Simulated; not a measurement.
The parent structure is Sn in the diamond structure (space group Fd-3m, No. 227; a = 6.5667 Å).

The other end (x = 1) is Ge in the diamond structure (space group Fd-3m, No. 227): 22.84 Å³/atom, gap 0.36 eV.

The values are results of plane-wave PAW DFT at the r2SCAN level (unnamed code 500 eV), spin-orbit coupling left out, not measurements.

Base values:

```
Quantity                        Result
-----------------------------  -------
Shortest interatomic distance  2.843 Å
```

Perturbation: Ge replaces 37.5 % of the Sn, ordered in a cell of 8 atoms (starting symmetry Amm2) and fully relaxed.

Starting cell:

```yaml
crystal:
  lattice:
    - [0.00000, -3.13077, -3.13077]
    - [-6.26155, 3.13077, -3.13077]
    - [6.26155, 3.13077, -3.13077]
  atoms:
    - { symbol: Ge, position: [0.50000, 0.87500, 0.12500] }
    - { symbol: Sn, position: [0.00000, 0.87500, 0.62500] }
    - { symbol: Sn, position: [0.00000, 0.37500, 0.12500] }
    - { symbol: Ge, position: [0.50000, 0.37500, 0.62500] }
    - { symbol: Sn, position: [0.00000, 0.00000, 0.00000] }
    - { symbol: Sn, position: [0.50000, 0.00000, 0.50000] }
    - { symbol: Ge, position: [0.50000, 0.50000, 0.00000] }
    - { symbol: Sn, position: [0.00000, 0.50000, 0.50000] }
```

Q: Estimate the effect on the mixing energy, deviation of the volume from the linear and shortest interatomic distance.

A: The mixing energy comes out as +0.06 eV/atom (to 0.01 eV only: unlike meshes or grids); the deviation of the volume from the linear (Vegard-type) interpolation amounts to -0.7 %; the shortest interatomic distance falls by 0.296 Å, from 2.843 Å to 2.547 Å.

These are small ordered cells, not random alloys; other orderings at the same x differ. Stability against distortions was not tested. All final runs are without spin polarisation.
